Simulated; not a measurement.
Consider the following.

```
CELL_PARAMETERS angstrom
      3.18893     0.00000     0.00000
     -1.59447     2.76169     0.00000
      0.00000     0.00000     5.19236
ATOMIC_POSITIONS crystal
  Ga 0.66667 0.33333 0.49908
  Ga 0.33333 0.66667 0.99908
  N  0.66667 0.33333 0.87592
  N  0.33333 0.66667 0.37592
```

Space group of this cell: P6_3mc, wurtzite. The cell is taken as given; by r2SCAN its mean pressure is -1.0 GPa.

The current runs along the normal of the first two printed vectors, the (001) plane. All runs by the program, plane waves and PAW, without spin-orbit coupling; the base is r2SCAN.

```
run                                                      mean pressure (GPa)  gap (eV)  mid-gap κ (1/Å)
-------------------------------------------------------  -------------------  --------  ---------------
base                                                                    -1.0      2.31            0.155
all lengths scaled by 0.98                                              12.3      2.74            0.179
all lengths scaled by 1.02                                             -11.1      1.90            0.131
lda in place of r2scan                                                  -6.4      1.91            0.138
lengths across the current scaled by 0.98, ions clamped                  7.6      2.53            0.166
lengths across the current scaled by 1.02, ions clamped                 -7.9       [?]              [?]
lengths along the current scaled by 0.97, ions clamped                   5.5      2.53              [?]
lengths along the current scaled by 1.03, ions clamped                  -6.1      2.02            0.137
pbesol in place of r2scan                                               -1.0       [?]              [?]
```

What belongs in the gaps?


- lengths across the current scaled by 1.02, ions clamped, gap (eV): 2.05
- lengths across the current scaled by 1.02, ions clamped, mid-gap κ (1/Å): 0.142
- lengths along the current scaled by 0.97, ions clamped, mid-gap κ (1/Å): 0.173
- pbesol in place of r2scan, gap (eV): 1.84
- pbesol in place of r2scan, mid-gap κ (1/Å): 0.133
